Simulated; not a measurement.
Start from LaCuSeO (space group P4/nmm, No. 129; a = 4.016 Å, c = 8.637 Å). Axes: x, y, z lie along a, b, c of the conventional cell.

The change: uniaxial strain ε_xx = −0.87 %, all other strain components held at zero, atoms relaxed at fixed cell.

Levels (PAW): PBEsol (420 eV, no SOC); r2SCAN (500 eV, no spin-orbit coupling); HSE06 (420 eV, scalar-relativistic without spin-orbit coupling).

At the geometry relaxed with PBEsol, these levels gave the following band gaps, in shuffled order: (a) 1.78 eV, (b) 1.39 eV, (c) 2.60 eV.

**Question.** Match each gap to its level.

**Answer.** (a) r2SCAN; (b) PBEsol; (c) HSE06.

Single points use the geometry relaxed with PBEsol. No phonon test of stability was made. No Hubbard U is applied. All final runs are without spin polarisation.
